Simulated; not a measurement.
(Al,Mg,Hf)N: Al6HfMgN8

A 16-atom cell of (Al,Mg,Hf)N started in the wurtzite structure, site fractions Al 0.750, Mg 0.125, Hf 0.125, short-range order -0.18 in the first shell of the mixed sites (0 is random, a negative value favours unlike neighbours), space group Cm at the end.

Methods: PBE (plane waves to 420 eV, PAW); PBE with spin-orbit coupling (plane waves to 420 eV, PAW); HSE06 (plane waves to 420 eV, PAW). Geometries and values that name no level are of the first. Values not marked SOC have no spin–orbit coupling; PBE gaps are too small against experiment. Its k-point mesh 5×5×4, Fermi–Dirac width 0.01 eV. HSE06 ran on meshes of its own (3×3×3); its edges and gaps are taken over the mesh and over extra points off it, mostly where PBE has its edges.

| Property | Value |
|---|---|
| volume per atom | 11.46 Å³ |
| Al–N bonds | 1.924 Å on average, from 1.863 to 1.997 (24) |
| Hf–N bonds | 2.224 Å on average, from 2.024 to 2.941 (5) |
| Mg–N bonds | 2.059 Å on average, from 2.043 to 2.078 (4) |
| check of the structure type | not passed: over a tenth of the atoms count other neighbours than the ideal type within 1.2 times their shortest bond (scaled by covalent radii), so no mixing enthalpy is given |
| PBE gap over the mesh and listed points off it | 3.25 eV |
| HSE06 gap (3×3×3 mesh) | 4.52 eV |
| PBE+SOC gap over the mesh and listed points off it | 3.25 eV |

```xyz
16
Lattice="-3.2258 -0.0024 -5.0745 3.2258 -0.0025 -5.0745 3.2259 -5.5986 -0.0027" Properties=species:S:1:pos:R:3 pbc="T T T"
Al     0.0000    -1.7960    -7.7100
Mg     0.0000    -1.8482    -2.5051
Al     1.6497    -4.7172    -7.6479
Al     1.5761    -4.7147    -2.5734
Al    -1.6214    -0.9412    -5.0475
Al     1.6214    -0.9412    -5.0475
Hf     0.0000    -3.7295    -5.1802
Al     3.2259    -3.7303    -5.0245
N      0.0000    -1.7498    -5.7277
N      3.2258    -1.8941    -5.5095
N      1.7180    -4.7183    -5.7085
N      4.7338    -4.7183    -5.7085
N      1.6712    -0.8793    -3.1706
N      1.5546    -0.8818    -8.2451
N      3.2259    -3.7476    -3.0469
N      3.2259    -3.8231    -8.2333
```
